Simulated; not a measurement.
TiB2, response to strain

Base system: TiB2 (space group P6/mmm, No. 191).

```xyz
3
Lattice="3.0320 0.0000 0.0000 -1.5160 2.6258 0.0000 0.0000 0.0000 3.2244" Properties=species:S:1:pos:R:3 pbc="T T T"
Ti     0.0000     0.0000     0.0000
B      0.0000     1.7505     1.6122
B      1.5160     0.8753     1.6122
```

Cartesian axes are those of the cell as printed.

Strains are applied to the cell and any free atomic positions relax; under biaxial strain the out-of-plane vector relaxes too; under stress the whole cell relaxes.

All numbers come from an electronic-structure code, PBE, PAW, cutoff 420 eV, no spin-orbit coupling.

Notes on the quantities. pressure: mean of the normal stresses, compression positive.

| change | pressure | volume per atom | space group |
|---|---|---|---|
| base | 0.0 GPa | 8.56 Å³ | P6/mmm (No. 191) |
| biaxial strain −2.21 %, plane normal [001], relaxed out of plane | (withheld) | 8.26 Å³ | P6/mmm (No. 191) |
| biaxial strain −0.84 %, plane normal [001], relaxed out of plane | (withheld) | 8.45 Å³ | P6/mmm (No. 191) |
| biaxial strain +2.07 %, plane normal [001], relaxed out of plane | -8.5 GPa | 8.83 Å³ | P6/mmm (No. 191) |
| biaxial strain +3.86 %, plane normal [001], relaxed out of plane | (withheld) | 9.08 Å³ | P6/mmm (No. 191) |
| isotropic strain +3.48 % | -21.5 GPa | 9.48 Å³ | P6/mmm (No. 191) |
| uniaxial strain ε_yy = +2.41 % | -6.1 GPa | 8.76 Å³ | Cmmm (No. 65) |
| tensor shear ε_yz = +0.79 % | 0.1 GPa | 8.56 Å³ | C2/m (No. 12) |
| tensor shear ε_yz = −0.99 % | 0.1 GPa | 8.56 Å³ | C2/m (No. 12) |
| uniaxial stress, 0.5 GPa compression along z | – | 8.55 Å³ | P6/mmm (No. 191) |

Task: Some entries are withheld; estimate them.

Result: 
- biaxial strain −2.21 %, plane normal [001], relaxed out of plane, pressure: 10.8 GPa
- biaxial strain −0.84 %, plane normal [001], relaxed out of plane, pressure: 3.9 GPa
- biaxial strain +3.86 %, plane normal [001], relaxed out of plane, pressure: -14.9 GPa

Without a gap, meshes like the base's 18×18×14 leave anisotropic stresses uncertain by several tenths of a GPa, and small strain energies with them. Stability under load was not tested beyond the relaxation. All final runs are without spin polarisation.
